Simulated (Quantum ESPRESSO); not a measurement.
Input and output of a self-consistent single point for a (001) slab of CaSi2 (cut from a parent of space group no. 166; 9 atoms in the cell) (Quantum ESPRESSO).

Computed with PBEsol, GBRV 1.5 ultrasoft (PBESOL) pseudopotentials (plane waves; Quantum ESPRESSO).

```xyz
9
Lattice="3.8383 0.0000 0.0000 -1.9191 3.3240 0.0000 0.0000 0.0000 28.8798" Properties=species:S:1:pos:R:3 pbc="T T T"
Ca     0.0000     0.0000    19.7185
Ca     1.9191     1.1080     9.1614
Ca     0.0000     2.2160    14.4399
Si     1.9191     1.1080    21.8798
Si     0.0000     0.0000     7.0000
Si     0.0000     2.2160    11.3228
Si     1.9191     1.1080    12.2785
Si     0.0000     0.0000    16.6013
Si     0.0000     2.2160    17.5571
```

Reference input (self-consistent single point, DFT, PBE, plane waves, GBRV 1.5 ultrasoft (PBE) pseudopotentials): ecutwfc = 40 Ry; ecutrho = 200 Ry; occupations = smearing; smearing = fermi-dirac; degauss = 0.0073499 Ry; mixing_mode = local-TF; potentials = {Ca: ca_pbe_v1.uspp.F.UPF, Si: si_pbe_v1.uspp.F.UPF}; K_POINTS = automatic 8 8 1 0 0 0; conv_thr = 1e-11 Ry; mixing_beta = 0.3. This run's input differs from it in these lines:

```diff
@@ -25,4 +25,4 @@
 ATOMIC_SPECIES
-Ca    40.0780  ca_pbe_v1.uspp.F.UPF
-Si    28.0850  si_pbe_v1.uspp.F.UPF
+Ca    40.0780  ca_pbesol_v1.uspp.F.UPF
+Si    28.0850  si_pbesol_v1.uspp.F.UPF
 ATOMIC_POSITIONS {crystal}
```

Output (repeated stretches shortened):

```
     Self-consistent Calculation

     iteration #  1     ecut=    40.00 Ry     beta= 0.30

     negative rho (up, down):  7.540E-05 0.000E+00

     total energy              =    -281.81228837 Ry
     estimated scf accuracy    <       0.84558386 Ry

     iteration #  2     ecut=    40.00 Ry     beta= 0.30

     negative rho (up, down):  2.554E-07 0.000E+00

     total energy              =    -281.74797459 Ry
     estimated scf accuracy    <       0.54877281 Ry

     iteration #  3     ecut=    40.00 Ry     beta= 0.30

     negative rho (up, down):  1.763E-07 0.000E+00

     total energy              =    -281.78924461 Ry
     estimated scf accuracy    <       0.02536815 Ry

   [... 17 blocks of this kind left out ...]

     iteration # 21     ecut=    40.00 Ry     beta= 0.30

     negative rho (up, down):  5.870E-04 0.000E+00

     total energy              =    -281.79088078 Ry
     estimated scf accuracy    <          4.2E-11 Ry

     iteration # 22     ecut=    40.00 Ry     beta= 0.30

     negative rho (up, down):  5.873E-04 0.000E+00
     End of self-consistent calculation

     the Fermi energy is     1.5060 ev

!    total energy              =    -281.79088078 Ry
     estimated scf accuracy    <          6.8E-12 Ry
     smearing contrib. (-TS)   =      -0.01594085 Ry
     internal energy E=F+TS    =    -281.77493993 Ry

     convergence has been achieved in  22 iterations

     negative rho (up, down):  5.873E-04 0.000E+00

     Forces acting on atoms (cartesian axes, Ry/au):

     atom    1 type  1   force =     0.00000000   -0.00000000    0.00623356
     atom    2 type  1   force =    -0.00000000   -0.00000000   -0.00623356
     atom    3 type  1   force =     0.00000000    0.00000000    0.00000000
     atom    4 type  2   force =    -0.00000000   -0.00000000   -0.00432954
     atom    5 type  2   force =     0.00000000    0.00000000    0.00432954
   [... lines left out ...]
     Total force =     0.013204     Total SCF correction =     0.000006
   [... lines left out ...]

     negative rho (up, down):  5.873E-04 0.000E+00
          total   stress  (Ry/bohr**3)                   (kbar)     P=      -18.99
  -0.00017886   0.00000000   0.00000000          -26.31        0.00        0.00
   0.00000000  -0.00017886   0.00000000            0.00      -26.31        0.00
   0.00000000   0.00000000  -0.00002961            0.00        0.00       -4.36

   JOB DONE.
```

The run converged in 22 iterations. Against the reference run the largest force goes from 0.193 to 0.160 eV/Å.

The starting cell comes from a database of computed structures (which also holds hypothetical and non-ambient phases and stackings), without a prior relaxation at this level. The slab is cut from that crystal, and its faces are unrelaxed. Spin polarisation is off, though cut faces can carry moments; the slab shows no gap.

Cost on one core of a shared machine: roughly 3 min.
